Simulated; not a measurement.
An input (r2SCAN/PAW, scalar-relativistic without spin-orbit coupling):

Input:
```yaml
crystal:
  lattice:
    - [0, 2.2932192668, 2.2932192668]
    - [2.3512377143, 0, 2.2932192668]
    - [2.3512377143, 2.2932192668, 0]
  atoms:
    - { symbol: N, position: [0, 0, 0] }
    - { symbol: Zr, position: [0.5, 0.5, 0.5] }
basis: { ecutwfc: 500, ecutrho_ratio: 4, xc_grid: 4, fft_grid_basis: typed }
kpoints: { mp_grid: { grid: [22, 22, 22] } }
hamiltonian:
  xc: r2scan
  dispersion: none
  pseudopotentials: { kind: paw }
scf: { occupations: { method: fermi_dirac, width: 0.1 }, convergence: { dr2_threshold: 0.0000000002 } }
relax: { f_tol: 0.005, max_steps: 50 }
output: { forces: true, stress: true }
checkpoint: { write: state.ck, write_every: 1000 }
```

### Question
Which symmetry and how many k-points will the program report, and about how many plane waves at Γ?

### Answer
Space group I4/mmm (ITA 139) with 16 operations, k-points 834 of 10648, and 617 plane waves at Γ.

### Question
And the final pressure?

### Answer
-5.88 GPa (compression positive).

The cells carry an imposed strain or load. No phonon test of stability was made. The final runs are not spin-polarised. The cell was made from ZrN in the rock salt structure (space group Fm-3m, No. 225) by this change: uniaxial strain ε_xx = +2.53 %.
